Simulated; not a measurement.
Subject: the energy of configuration A over configuration B. The value is E(A) − E(B).

Cell A: a periodic stack of composition Al64Si72, 2.43 g/cm³, strained in plane, with a, b and their angle held at those of Si (diamond, Fd-3m); spin state with PBE: run without spin, k-point mesh 4×4×2.
```yaml
crystal:
  lattice:
    - [11.60360, 0.00000, -0.00072]
    - [-5.80180, 10.04848, 0.10317]
    - [-0.00137, 0.22779, 21.97227]
  atoms:
    - { symbol: Si, position: [0.02478, 0.01812, 0.99792] }
    - { symbol: Si, position: [0.13646, 0.24136, 0.03233] }
    - { symbol: Si, position: [0.13669, 0.23761, 0.14062] }
    - { symbol: Si, position: [0.24012, 0.11592, 0.17477] }
    - { symbol: Si, position: [0.24302, 0.11446, 0.28179] }
    - { symbol: Si, position: [0.02906, 0.01336, 0.32254] }
    - { symbol: Si, position: [0.03310, 0.01084, 0.42968] }
    - { symbol: Si, position: [0.15982, 0.23698, 0.45886] }
    - { symbol: Si, position: [0.02598, 0.35224, 0.99091] }
    - { symbol: Si, position: [0.13604, 0.57598, 0.02696] }
    - { symbol: Si, position: [0.13857, 0.57488, 0.13510] }
    - { symbol: Si, position: [0.23859, 0.46016, 0.17481] }
    - { symbol: Si, position: [0.24228, 0.45664, 0.28208] }
    - { symbol: Si, position: [0.02978, 0.34106, 0.32430] }
    - { symbol: Si, position: [0.03377, 0.34087, 0.43175] }
    - { symbol: Si, position: [0.14203, 0.56101, 0.47157] }
    - { symbol: Si, position: [0.01094, 0.68102, 0.99914] }
    - { symbol: Si, position: [0.13724, 0.90493, 0.03157] }
    - { symbol: Si, position: [0.13988, 0.90155, 0.13850] }
    - { symbol: Si, position: [0.25054, 0.79129, 0.17584] }
    - { symbol: Si, position: [0.25337, 0.78918, 0.28370] }
    - { symbol: Si, position: [0.03299, 0.67797, 0.32213] }
    - { symbol: Si, position: [0.03265, 0.67451, 0.43097] }
    - { symbol: Si, position: [0.14258, 0.89735, 0.46732] }
    - { symbol: Si, position: [0.36270, 0.02190, 0.99379] }
    - { symbol: Si, position: [0.46888, 0.24117, 0.03597] }
    - { symbol: Si, position: [0.46354, 0.23291, 0.14475] }
    - { symbol: Si, position: [0.58326, 0.12684, 0.17657] }
    - { symbol: Si, position: [0.58595, 0.12430, 0.28350] }
    - { symbol: Si, position: [0.36198, 0.01065, 0.31793] }
    - { symbol: Si, position: [0.36367, 0.00685, 0.42565] }
    - { symbol: Si, position: [0.47699, 0.23292, 0.45591] }
    - { symbol: Si, position: [0.36064, 0.35259, 0.99419] }
    - { symbol: Si, position: [0.46754, 0.56999, 0.03769] }
    - { symbol: Si, position: [0.46210, 0.56668, 0.14572] }
    - { symbol: Si, position: [0.48600, 0.40925, 0.20559] }
    - { symbol: Si, position: [0.68259, 0.50616, 0.25410] }
    - { symbol: Si, position: [0.35573, 0.34163, 0.29941] }
    - { symbol: Si, position: [0.37726, 0.34837, 0.40936] }
    - { symbol: Si, position: [0.47729, 0.55788, 0.45888] }
    - { symbol: Si, position: [0.36459, 0.68808, 0.99526] }
    - { symbol: Si, position: [0.47193, 0.90776, 0.03388] }
    - { symbol: Si, position: [0.47369, 0.90558, 0.14147] }
    - { symbol: Si, position: [0.58152, 0.79031, 0.17798] }
    - { symbol: Si, position: [0.58442, 0.78794, 0.28492] }
    - { symbol: Si, position: [0.36134, 0.67511, 0.32066] }
    - { symbol: Si, position: [0.36324, 0.67283, 0.42917] }
    - { symbol: Si, position: [0.47460, 0.89545, 0.46690] }
    - { symbol: Si, position: [0.69625, 0.01956, 0.99882] }
    - { symbol: Si, position: [0.80558, 0.24324, 0.03309] }
    - { symbol: Si, position: [0.80675, 0.24083, 0.14145] }
    - { symbol: Si, position: [0.91511, 0.12617, 0.17787] }
    - { symbol: Si, position: [0.91759, 0.12343, 0.28559] }
    - { symbol: Si, position: [0.69428, 0.00950, 0.32008] }
    - { symbol: Si, position: [0.69647, 0.00752, 0.42810] }
    - { symbol: Si, position: [0.80605, 0.22867, 0.46528] }
    - { symbol: Si, position: [0.69161, 0.35632, 0.99818] }
    - { symbol: Si, position: [0.79316, 0.56736, 0.04829] }
    - { symbol: Si, position: [0.81218, 0.57341, 0.15950] }
    - { symbol: Si, position: [0.92681, 0.46031, 0.17837] }
    - { symbol: Si, position: [0.93048, 0.45686, 0.28560] }
    - { symbol: Si, position: [0.70659, 0.34865, 0.31397] }
    - { symbol: Si, position: [0.70138, 0.34478, 0.42152] }
    - { symbol: Si, position: [0.80621, 0.56079, 0.46428] }
    - { symbol: Si, position: [0.69260, 0.68446, 0.00409] }
    - { symbol: Si, position: [0.80465, 0.90683, 0.03894] }
    - { symbol: Si, position: [0.80639, 0.90349, 0.14564] }
    - { symbol: Si, position: [0.92623, 0.79969, 0.17960] }
    - { symbol: Si, position: [0.92944, 0.79863, 0.28660] }
    - { symbol: Si, position: [0.70543, 0.68241, 0.31526] }
    - { symbol: Si, position: [0.70102, 0.67531, 0.42340] }
    - { symbol: Si, position: [0.80742, 0.89488, 0.46687] }
    - { symbol: Al, position: [0.96894, 0.99335, 0.57127] }
    - { symbol: Al, position: [0.05320, 0.15432, 0.67718] }
    - { symbol: Al, position: [0.13227, 0.06537, 0.78364] }
    - { symbol: Al, position: [0.96349, 0.97634, 0.88750] }
    - { symbol: Al, position: [0.96813, 0.24073, 0.57249] }
    - { symbol: Al, position: [0.05176, 0.40429, 0.67865] }
    - { symbol: Al, position: [0.13278, 0.31497, 0.78223] }
    - { symbol: Al, position: [0.96380, 0.22727, 0.88692] }
    - { symbol: Al, position: [0.97234, 0.49420, 0.57451] }
    - { symbol: Al, position: [0.05136, 0.65505, 0.67954] }
    - { symbol: Al, position: [0.13305, 0.56522, 0.78036] }
    - { symbol: Al, position: [0.96544, 0.47722, 0.88697] }
    - { symbol: Al, position: [0.97318, 0.74545, 0.57200] }
    - { symbol: Al, position: [0.05280, 0.90484, 0.67707] }
    - { symbol: Al, position: [0.13184, 0.81655, 0.78255] }
    - { symbol: Al, position: [0.96421, 0.72443, 0.88990] }
    - { symbol: Al, position: [0.22183, 0.99384, 0.57384] }
    - { symbol: Al, position: [0.30341, 0.15604, 0.67839] }
    - { symbol: Al, position: [0.38302, 0.06592, 0.78598] }
    - { symbol: Al, position: [0.21520, 0.97743, 0.88950] }
    - { symbol: Al, position: [0.21993, 0.24346, 0.57002] }
    - { symbol: Al, position: [0.30362, 0.40323, 0.67803] }
    - { symbol: Al, position: [0.38279, 0.31635, 0.78574] }
    - { symbol: Al, position: [0.21540, 0.22646, 0.88963] }
    - { symbol: Al, position: [0.22104, 0.49427, 0.57458] }
    - { symbol: Al, position: [0.30284, 0.65533, 0.67892] }
    - { symbol: Al, position: [0.38408, 0.56585, 0.78205] }
    - { symbol: Al, position: [0.21316, 0.47667, 0.88576] }
    - { symbol: Al, position: [0.22136, 0.74358, 0.57544] }
    - { symbol: Al, position: [0.30304, 0.90664, 0.67971] }
    - { symbol: Al, position: [0.38462, 0.81631, 0.78281] }
    - { symbol: Al, position: [0.21429, 0.72639, 0.88621] }
    - { symbol: Al, position: [0.47220, 0.99397, 0.57278] }
    - { symbol: Al, position: [0.55110, 0.15530, 0.67899] }
    - { symbol: Al, position: [0.63340, 0.06598, 0.78357] }
    - { symbol: Al, position: [0.46264, 0.97863, 0.88974] }
    - { symbol: Al, position: [0.47149, 0.24425, 0.56939] }
    - { symbol: Al, position: [0.55173, 0.40443, 0.67797] }
    - { symbol: Al, position: [0.63412, 0.31770, 0.78612] }
    - { symbol: Al, position: [0.46111, 0.22358, 0.89241] }
    - { symbol: Al, position: [0.47185, 0.49578, 0.57014] }
    - { symbol: Al, position: [0.55154, 0.65330, 0.67654] }
    - { symbol: Al, position: [0.63340, 0.56566, 0.78394] }
    - { symbol: Al, position: [0.46213, 0.47384, 0.88912] }
    - { symbol: Al, position: [0.47305, 0.74745, 0.57161] }
    - { symbol: Al, position: [0.55172, 0.90470, 0.67644] }
    - { symbol: Al, position: [0.63357, 0.81551, 0.78192] }
    - { symbol: Al, position: [0.46305, 0.72578, 0.88795] }
    - { symbol: Al, position: [0.72284, 0.99266, 0.57067] }
    - { symbol: Al, position: [0.80098, 0.15486, 0.67669] }
    - { symbol: Al, position: [0.88199, 0.06419, 0.78155] }
    - { symbol: Al, position: [0.71282, 0.97631, 0.88828] }
    - { symbol: Al, position: [0.72134, 0.24217, 0.57210] }
    - { symbol: Al, position: [0.80047, 0.40448, 0.67919] }
    - { symbol: Al, position: [0.88277, 0.31486, 0.78264] }
    - { symbol: Al, position: [0.71096, 0.22579, 0.89004] }
    - { symbol: Al, position: [0.72234, 0.49420, 0.57293] }
    - { symbol: Al, position: [0.80240, 0.65417, 0.67695] }
    - { symbol: Al, position: [0.88208, 0.56636, 0.78342] }
    - { symbol: Al, position: [0.71144, 0.47190, 0.89208] }
    - { symbol: Al, position: [0.72322, 0.74735, 0.57031] }
    - { symbol: Al, position: [0.80202, 0.90369, 0.67512] }
    - { symbol: Al, position: [0.88182, 0.81458, 0.78271] }
    - { symbol: Al, position: [0.71274, 0.72361, 0.89062] }
```

Cell B: a periodic stack of composition Al64Si72, 2.41 g/cm³, strained in plane, with a, b and their angle held at those of Si (diamond, Fd-3m); spin state with PBE: run without spin, k-point mesh 4×4×2.
```yaml
crystal:
  lattice:
    - [11.60360, 0.00000, 0.00000]
    - [-5.80180, 10.04901, 0.00000]
    - [0.00000, 0.00000, 22.11052]
  atoms:
    - { symbol: Si, position: [0.00000, 0.00000, 0.00095] }
    - { symbol: Si, position: [0.11169, 0.22338, 0.03634] }
    - { symbol: Si, position: [0.11162, 0.22324, 0.14317] }
    - { symbol: Si, position: [0.22269, 0.11135, 0.17756] }
    - { symbol: Si, position: [0.22233, 0.11117, 0.28476] }
    - { symbol: Si, position: [0.00000, 0.00000, 0.32041] }
    - { symbol: Si, position: [0.00000, 0.00000, 0.42848] }
    - { symbol: Si, position: [0.11080, 0.22159, 0.46771] }
    - { symbol: Si, position: [0.99934, 0.33139, 0.99544] }
    - { symbol: Si, position: [0.11240, 0.55620, 0.03096] }
    - { symbol: Si, position: [0.11206, 0.55603, 0.13930] }
    - { symbol: Si, position: [0.22317, 0.44634, 0.17692] }
    - { symbol: Si, position: [0.22318, 0.44636, 0.28435] }
    - { symbol: Si, position: [0.00097, 0.33381, 0.31962] }
    - { symbol: Si, position: [0.00115, 0.33402, 0.42719] }
    - { symbol: Si, position: [0.10861, 0.55430, 0.46772] }
    - { symbol: Si, position: [0.99934, 0.66795, 0.99544] }
    - { symbol: Si, position: [0.11169, 0.88831, 0.03634] }
    - { symbol: Si, position: [0.11162, 0.88838, 0.14317] }
    - { symbol: Si, position: [0.22317, 0.77683, 0.17692] }
    - { symbol: Si, position: [0.22318, 0.77682, 0.28435] }
    - { symbol: Si, position: [0.00097, 0.66716, 0.31962] }
    - { symbol: Si, position: [0.00115, 0.66712, 0.42719] }
    - { symbol: Si, position: [0.11080, 0.88920, 0.46771] }
    - { symbol: Si, position: [0.33205, 0.00066, 0.99544] }
    - { symbol: Si, position: [0.44480, 0.22240, 0.03355] }
    - { symbol: Si, position: [0.44480, 0.22240, 0.14126] }
    - { symbol: Si, position: [0.55481, 0.10961, 0.17593] }
    - { symbol: Si, position: [0.55476, 0.10953, 0.28320] }
    - { symbol: Si, position: [0.33284, 0.99903, 0.31962] }
    - { symbol: Si, position: [0.33288, 0.99885, 0.42719] }
    - { symbol: Si, position: [0.44642, 0.22321, 0.46183] }
    - { symbol: Si, position: [0.33205, 0.33139, 0.99544] }
    - { symbol: Si, position: [0.44380, 0.55620, 0.03096] }
    - { symbol: Si, position: [0.44397, 0.55603, 0.13930] }
    - { symbol: Si, position: [0.55481, 0.44519, 0.17593] }
    - { symbol: Si, position: [0.55476, 0.44524, 0.28320] }
    - { symbol: Si, position: [0.33284, 0.33381, 0.31962] }
    - { symbol: Si, position: [0.33288, 0.33402, 0.42719] }
    - { symbol: Si, position: [0.44570, 0.55430, 0.46772] }
    - { symbol: Si, position: [0.33333, 0.66667, 0.98927] }
    - { symbol: Si, position: [0.44380, 0.88760, 0.03096] }
    - { symbol: Si, position: [0.44397, 0.88794, 0.13930] }
    - { symbol: Si, position: [0.55366, 0.77683, 0.17692] }
    - { symbol: Si, position: [0.55364, 0.77682, 0.28435] }
    - { symbol: Si, position: [0.33333, 0.66667, 0.32283] }
    - { symbol: Si, position: [0.33333, 0.66667, 0.43164] }
    - { symbol: Si, position: [0.44570, 0.89139, 0.46772] }
    - { symbol: Si, position: [0.66861, 0.00066, 0.99544] }
    - { symbol: Si, position: [0.77760, 0.22240, 0.03355] }
    - { symbol: Si, position: [0.77760, 0.22240, 0.14126] }
    - { symbol: Si, position: [0.88865, 0.11135, 0.17756] }
    - { symbol: Si, position: [0.88883, 0.11117, 0.28476] }
    - { symbol: Si, position: [0.66619, 0.99903, 0.31962] }
    - { symbol: Si, position: [0.66598, 0.99885, 0.42719] }
    - { symbol: Si, position: [0.77679, 0.22321, 0.46183] }
    - { symbol: Si, position: [0.66667, 0.33333, 0.99275] }
    - { symbol: Si, position: [0.77760, 0.55520, 0.03355] }
    - { symbol: Si, position: [0.77760, 0.55520, 0.14126] }
    - { symbol: Si, position: [0.89039, 0.44519, 0.17593] }
    - { symbol: Si, position: [0.89047, 0.44524, 0.28320] }
    - { symbol: Si, position: [0.66667, 0.33333, 0.31601] }
    - { symbol: Si, position: [0.66667, 0.33333, 0.42232] }
    - { symbol: Si, position: [0.77679, 0.55358, 0.46183] }
    - { symbol: Si, position: [0.66861, 0.66795, 0.99544] }
    - { symbol: Si, position: [0.77662, 0.88831, 0.03634] }
    - { symbol: Si, position: [0.77676, 0.88838, 0.14317] }
    - { symbol: Si, position: [0.88865, 0.77731, 0.17756] }
    - { symbol: Si, position: [0.88883, 0.77767, 0.28476] }
    - { symbol: Si, position: [0.66619, 0.66716, 0.31962] }
    - { symbol: Si, position: [0.66598, 0.66712, 0.42719] }
    - { symbol: Si, position: [0.77841, 0.88920, 0.46771] }
    - { symbol: Al, position: [0.00000, 0.00000, 0.57068] }
    - { symbol: Al, position: [0.08376, 0.16751, 0.67543] }
    - { symbol: Al, position: [0.16610, 0.08305, 0.78175] }
    - { symbol: Al, position: [0.00000, 0.00000, 0.88830] }
    - { symbol: Al, position: [0.00097, 0.24790, 0.57204] }
    - { symbol: Al, position: [0.08240, 0.41641, 0.67867] }
    - { symbol: Al, position: [0.16598, 0.33195, 0.78161] }
    - { symbol: Al, position: [0.99941, 0.25085, 0.88752] }
    - { symbol: Al, position: [0.00139, 0.50069, 0.57394] }
    - { symbol: Al, position: [0.08240, 0.66599, 0.67867] }
    - { symbol: Al, position: [0.16587, 0.58294, 0.78195] }
    - { symbol: Al, position: [0.99812, 0.49906, 0.88930] }
    - { symbol: Al, position: [0.00097, 0.75307, 0.57204] }
    - { symbol: Al, position: [0.08376, 0.91624, 0.67543] }
    - { symbol: Al, position: [0.16598, 0.83402, 0.78161] }
    - { symbol: Al, position: [0.99941, 0.74856, 0.88752] }
    - { symbol: Al, position: [0.24693, 0.99903, 0.57204] }
    - { symbol: Al, position: [0.33427, 0.16714, 0.67765] }
    - { symbol: Al, position: [0.41604, 0.08274, 0.78432] }
    - { symbol: Al, position: [0.25144, 0.00059, 0.88752] }
    - { symbol: Al, position: [0.24693, 0.24790, 0.57204] }
    - { symbol: Al, position: [0.33401, 0.41641, 0.67867] }
    - { symbol: Al, position: [0.41604, 0.33329, 0.78432] }
    - { symbol: Al, position: [0.25144, 0.25085, 0.88752] }
    - { symbol: Al, position: [0.25054, 0.50108, 0.57508] }
    - { symbol: Al, position: [0.33333, 0.66667, 0.68100] }
    - { symbol: Al, position: [0.41706, 0.58294, 0.78195] }
    - { symbol: Al, position: [0.25065, 0.50131, 0.88610] }
    - { symbol: Al, position: [0.25054, 0.74946, 0.57508] }
    - { symbol: Al, position: [0.33401, 0.91760, 0.67867] }
    - { symbol: Al, position: [0.41706, 0.83413, 0.78195] }
    - { symbol: Al, position: [0.25065, 0.74935, 0.88610] }
    - { symbol: Al, position: [0.49931, 0.99861, 0.57394] }
    - { symbol: Al, position: [0.58367, 0.16735, 0.67933] }
    - { symbol: Al, position: [0.66671, 0.08274, 0.78432] }
    - { symbol: Al, position: [0.50094, 0.00188, 0.88930] }
    - { symbol: Al, position: [0.49838, 0.24919, 0.57297] }
    - { symbol: Al, position: [0.58367, 0.41633, 0.67933] }
    - { symbol: Al, position: [0.66667, 0.33333, 0.78612] }
    - { symbol: Al, position: [0.50335, 0.25168, 0.88986] }
    - { symbol: Al, position: [0.49931, 0.50069, 0.57394] }
    - { symbol: Al, position: [0.58359, 0.66599, 0.67867] }
    - { symbol: Al, position: [0.66671, 0.58396, 0.78432] }
    - { symbol: Al, position: [0.50094, 0.49906, 0.88930] }
    - { symbol: Al, position: [0.49892, 0.74946, 0.57508] }
    - { symbol: Al, position: [0.58359, 0.91760, 0.67867] }
    - { symbol: Al, position: [0.66805, 0.83402, 0.78161] }
    - { symbol: Al, position: [0.49869, 0.74935, 0.88610] }
    - { symbol: Al, position: [0.75210, 0.99903, 0.57204] }
    - { symbol: Al, position: [0.83286, 0.16714, 0.67765] }
    - { symbol: Al, position: [0.91695, 0.08305, 0.78175] }
    - { symbol: Al, position: [0.74915, 0.00059, 0.88752] }
    - { symbol: Al, position: [0.75081, 0.24919, 0.57297] }
    - { symbol: Al, position: [0.83265, 0.41633, 0.67933] }
    - { symbol: Al, position: [0.91726, 0.33329, 0.78432] }
    - { symbol: Al, position: [0.74832, 0.25168, 0.88986] }
    - { symbol: Al, position: [0.75081, 0.50162, 0.57297] }
    - { symbol: Al, position: [0.83286, 0.66573, 0.67765] }
    - { symbol: Al, position: [0.91726, 0.58396, 0.78432] }
    - { symbol: Al, position: [0.74832, 0.49665, 0.88986] }
    - { symbol: Al, position: [0.75210, 0.75307, 0.57204] }
    - { symbol: Al, position: [0.83249, 0.91624, 0.67543] }
    - { symbol: Al, position: [0.91695, 0.83390, 0.78175] }
    - { symbol: Al, position: [0.74915, 0.74856, 0.88752] }
```

Plane-wave PAW calculations with the program, its default PAW set, cutoff 420 eV, 500 eV for r2SCAN. The structures are at rest with PBE, within the held lattices; other levels are single points on them. Neutral cells; Fermi-Dirac smearing of at most 0.10 eV in the solids, energies taken to zero width. The lattices are those relaxed with PBE or held as stated, so at other levels the solids can be strained, which adds to the spread. Cell B is relaxed from a start prepared with the learned potential CHGNet, cell A from one without that preparation, both on a coarser mesh till forces fall under 0.03 eV/Å. In cell A one Si–Si bond inside the silicon is turned from its direction in the diamond lattice, a defect that cell B lacks. A dispersion term (D3(BJ), or D4 for r2SCAN) was computed beside these levels and is taken off wherever the name lacks it. The PAW files were made for PBE and serve at the other functionals too. Space groups of crystals are read within 0.01 Å. Static lattices, no vibrational contributions. The structures are the rest points that the relaxations reached, not proven lowest. Values are for these cell sizes. Cell B has symmetry P3m1 within 0.02 Å and got no random move, so less symmetric positions, which may lie lower, weren't tried.

Question: Estimate the value that r2SCAN returns for this input.

Answer: 2.71 eV for A less B, so B lies lower.

Question: List the value at the remaining levels and say how far they part.

Answer: 
```csv
Level,value (eV),less r2SCAN
PBE,2.52,-0.19
```

The levels shown span 0.19 eV, from PBE (2.52) to r2SCAN (2.71).
